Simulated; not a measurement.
ZnSnO3: response to strain

Start from ZnSnO3 (space group R3c, No. 161).

```yaml
crystal:
  lattice:
    - [2.67093, 1.54206, 4.73637]
    - [-2.67093, 1.54206, 4.73637]
    - [0.00000, -3.08412, 4.73637]
  atoms:
    - { symbol: Zn, position: [0.29384, 0.29384, 0.29384] }
    - { symbol: Zn, position: [0.79384, 0.79384, 0.79384] }
    - { symbol: Sn, position: [0.01219, 0.01219, 0.01219] }
    - { symbol: Sn, position: [0.51219, 0.51219, 0.51219] }
    - { symbol: O, position: [0.72364, 0.11706, 0.40357] }
    - { symbol: O, position: [0.40357, 0.72364, 0.11706] }
    - { symbol: O, position: [0.11706, 0.40357, 0.72364] }
    - { symbol: O, position: [0.90357, 0.61706, 0.22364] }
    - { symbol: O, position: [0.22364, 0.90357, 0.61706] }
    - { symbol: O, position: [0.61706, 0.22364, 0.90357] }
```

Cartesian axes are those of the cell as printed.

Strains are applied to the cell and any free atomic positions relax; under biaxial strain the out-of-plane vector relaxes too; under stress the whole cell relaxes.

Computed with PBE, PAW, 420 eV (spin-orbit coupling left out), earlier PAW set.

Notes on the quantities. energy relative to the base: free energy F.

```json
[
 {"case": "base", "volume per atom": "11.70 Å³", "band gap": "1.10 eV", "width of the top valence band": "0.29 eV", "energy relative to the base": "0 meV/atom"},
 {"case": "biaxial strain −4.43 %, plane normal [001], relaxed out of plane", "volume per atom": "11.15 Å³", "band gap": "1.19 eV", "width of the top valence band": "0.43 eV", "energy relative to the base": "+49 meV/atom"},
 {"case": "biaxial strain −1.77 %, plane normal [001], relaxed out of plane", "volume per atom": "11.48 Å³", "band gap": "1.17 eV", "width of the top valence band": "0.34 eV", "energy relative to the base": "+7.6 meV/atom"},
 {"case": "biaxial strain −1.52 %, plane normal [001], relaxed out of plane", "volume per atom": "11.51 Å³", "band gap": "1.16 eV", "width of the top valence band": "0.33 eV", "energy relative to the base": "+5.6 meV/atom"},
 {"case": "biaxial strain −0.96 %, plane normal [001], relaxed out of plane", "volume per atom": "11.58 Å³", "band gap": "1.14 eV", "width of the top valence band": "0.31 eV", "energy relative to the base": "+2.2 meV/atom"},
 {"case": "uniaxial stress, 0.5 GPa compression along z", "volume per atom": "11.69 Å³", "band gap": "1.11 eV", "width of the top valence band": "0.28 eV", "energy relative to the base": "0.0 meV/atom"},
 {"case": "uniaxial stress, 0.5 GPa tension along z", "volume per atom": "11.72 Å³", "band gap": "1.09 eV", "width of the top valence band": "0.29 eV", "energy relative to the base": "+0.1 meV/atom"}
]
```

Stability under load was not tested beyond the relaxation.
